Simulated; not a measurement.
# Short convergence ladders for InSe (R3m, 4 atoms in the cell)

```
InSe
1.0
    2.01323     1.16234     8.56548
   -2.01323     1.16234     8.56548
    0.00000    -2.32468     8.56548
In Se
2 2
Direct
  0.11230   0.11230   0.11230
  0.00183   0.00183   0.00183
  0.61971   0.61971   0.61971
  0.82581   0.82581   0.82581
```

Base method: PBEsol, default PAW files made with PBE (plane waves).

Base settings: basis.ecutwfc = 420 eV; kpoints.mp_grid.grid = 5 5 5; hamiltonian.xc = pbesol; hamiltonian.pseudopotentials = {kind: paw} (the program's default PAW files); scf.occupations.method = fixed.

The count of work is k-points × plane waves × bands × iterations; it is no time. Core times come from one kind of shared machine, to one figure; runs under 30 s give none.

**The cutoff for other potential files**

Level: DFT, PBEsol, plane waves, harder PAW files (source: dft) made with PBE.

In this ladder: hamiltonian.pseudopotentials = {kind: paw, source: dft}.

The second cell is the first with its lattice scaled by 0.98.

The mesh stays at the base's, so the ladder's end is converged at best in this setting alone.

The first pressure column holds the program's estimate of the finite-basis (Pulay) stress, which hides part of the cutoff error; the other is without it.

Only quantities that move along the ladder and can be compared are tabulated.

```tsv
basis.ecutwfc	free energy less the last step's (meV/atom)	energy of the compressed cell less the first (meV/atom)	pressure (GPa)	pressure without the Pulay estimate (GPa)	largest difference of a force vector from the last step's (eV/Å)	count of work / last
320 eV	9288.66	15.08	-0.63	-243.76	0.110	0.11
390 eV	1755.53	22.48	0.04	-59.87	0.025	0.14
495 eV	111.09	20.77	0.18	-5.34	0.003	0.21
605 eV	3.55	20.15	0.21	-0.05	0.000	0.27
710 eV	0.31	20.19	0.21	0.20	0.000	0.35
850 eV	0.22	20.19	0.21	0.21	0.000	0.46
1065 eV	0.08	20.19	0.21	0.21	0.000	0.65
1420 eV	0.00	20.19	0.21	0.21	0.000	1.0
```

Coarsest basis.ecutwfc that holds the pressure without the Pulay estimate within 0.5 GPa of the last step, with all finer ones: 605 eV, at 0.27 of the last step's count of work; the step before is off by 5.5 GPa.

Coarsest basis.ecutwfc that holds the pressure within 0.2 GPa of the last step, with all finer ones: 390 eV, at 0.14 of the last step's count of work; the step before is off by 0.84 GPa.

Coarsest basis.ecutwfc that holds the free energy within 2 meV/atom of the last step, with all finer ones: 710 eV, at 0.35 of the last step's count of work; the step before is off by 3.6 meV/atom.

The energy difference between the two cells stays within 1 meV/atom of the last step's from 495 eV on, the total only from 710 eV on: much of the error is common to both cells and cancels.

At the lowest cutoff the pressure without the Pulay estimate lies 244 GPa under the last step's, the usual sign of Pulay stress in an incomplete plane-wave basis.

**The density cutoff**

The mesh stays at the base's, so the ladder's end is converged at best in this setting alone.

Only quantities that move along the ladder and can be compared are tabulated.

```csv
basis.ecutrho_ratio,free energy less the last step's (meV/atom),pressure (GPa)
2,-2.00,0.30
3,-0.02,0.20
4,-0.01,0.20
5,0.00,0.20
6,0.00,0.20
8,0.00,0.20
10,0.00,0.20
12,0.00,0.20
16,0.00,0.20
```

Coarsest basis.ecutrho_ratio that holds the pressure within 0.05 GPa of the last step, with all finer ones: 3; the step before is off by 0.10 GPa.

Coarsest basis.ecutrho_ratio that holds the free energy within 0.5 meV/atom of the last step, with all finer ones: 3; the step before is off by 2.0 meV/atom.

**The relaxed cell against the cutoff**

On InSe (R3m, 4 atoms in the cell): atoms on their sites.

In this ladder: relax = cell and atoms.

The mesh stays at the base's, so the ladder's end is converged at best in this setting alone.

Only quantities that move along the ladder and can be compared are tabulated.

```tsv
basis.ecutwfc	relaxed volume (Å³/atom)	relaxation steps	core time / last (rough)
210 eV	29.790	82	2
250 eV	29.453	63	2
295 eV	29.355	19	0.6
355 eV	29.320	8	0.4
420 eV	29.282	7	0.4
505 eV	29.279	7	0.6
630 eV	29.279	7	0.6
840 eV	29.278	7	1
```

Coarsest basis.ecutwfc that holds the relaxed volume within 0.059 Å³/atom of the last step, with all finer ones: 355 eV, at about 0.4 of the last step's time; the step before is off by 0.078 Å³/atom.

At the lowest cutoff the cell relaxes to a volume 1.7 % larger than at the highest. The program relaxes on a stress corrected for the finite basis.

On the base run: the starting cell comes from a database of computed structures (which also holds hypothetical and non-ambient phases and stackings), without a prior relaxation at this level. Its lattice was rescaled by up to half a per cent. One atom was moved a little off its site on purpose.

Keys are those of the program.
